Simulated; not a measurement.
**BeTe, response to strain**

Consider BeTe in the zinc blende structure (space group F-43m, No. 216; a = 5.664 Å). Axes: x, y, z lie along the cube axes.

Strains are applied to the cell and any free atomic positions relax; under biaxial strain the out-of-plane vector relaxes too.

Method: PBE (plane waves to 420 eV, PAW, scalar-relativistic without spin-orbit coupling).

Candidates:
(a) biaxial strain −1.00 %, plane normal [001], relaxed out of plane
(b) biaxial strain +1.00 %, plane normal [001], relaxed out of plane
(c) biaxial strain +2.50 %, plane normal [001], relaxed out of plane
(d) biaxial strain +0.50 %, plane normal [001], relaxed out of plane

Order them by out-of-plane strain, lowest first.

(c) biaxial strain +2.50 %, plane normal [001], relaxed out of plane (-1.92 %), (b) biaxial strain +1.00 %, plane normal [001], relaxed out of plane (-0.75 %), (d) biaxial strain +0.50 %, plane normal [001], relaxed out of plane (-0.37 %), (a) biaxial strain −1.00 %, plane normal [001], relaxed out of plane (+0.76 %)

Whether these cells are dynamically stable was not tested.

The program is a quantum-chemistry and plane-wave code.
